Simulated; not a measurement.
Functionals compared on OH on the 1x1 (10-10) surface of wurtzite AlN (cut with top plane Al + N), one in a 2x1 cell, started at the site 'top Al', in the program (plane waves, PAW). The structure was relaxed with PBE; the other rows are single points on it, each with its references at the same level. Cutoff 420 eV (500 eV for r2SCAN). The points keep PBE's geometry, so the relaxation of a polaron and the settling of charge on one site are left out. HSE06 used the coarser mesh 3x3x1.

Slab: 34 atoms, 8.9 Å thick at the start under the adsorbate (thin: gaps and levels are the slab's own); k 3x4x1, smearing 0.01 eV, dipole-corrected; 16 atoms held, the rest relaxed; no symmetry held; spin-polarised, ending with about 1.0 μB a cell; orders that need a larger cell were not tried, no spin-orbit, no U, no dispersion correction. These notes are the PBE run's. RPBE: The program's check for a lower electronic state was not made. r2SCAN: The program's check for a lower electronic state was not made. HSE06: The program's check for a lower electronic state was not made. Adsorption energies are against H2O(g) − ½ H2(g). A negative adsorption energy means that the adsorbate is more stable on the surface than in its reference.

```tsv
functional	adsorption energy (eV)	magnetic moment of the cell (μB)
PBE	-0.22	1.00
RPBE	-0.19	1.00
r2SCAN	-0.58	1.00
HSE06	-0.32	1.00
```

The program is a code for electronic structure.
